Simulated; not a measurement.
The reference is K₂S in the anti-fluorite structure (space group Fm-3m, No. 225; a = 7.4620 Å). Axes: x, y, z lie along the cube axes.

Method: PBE (PAW; 420 eV plane waves; spin-orbit coupling left out).

Base values:

```
Quantity              Result
-------------------  -------
Smallest direct gap  2.50 eV
```

One thing is altered: tensile biaxial strain of 1.00 % in the plane normal to [001], as in epitaxy on a mismatched substrate; the out-of-plane cell vector and the atoms relax.

### Question
What happens to the out-of-plane strain and smallest direct gap?

### Answer
The out-of-plane strain is -0.57 %; the smallest direct gap decreases by 0.06 eV, from 2.50 eV to 2.44 eV.

Stability against distortions was not tested.
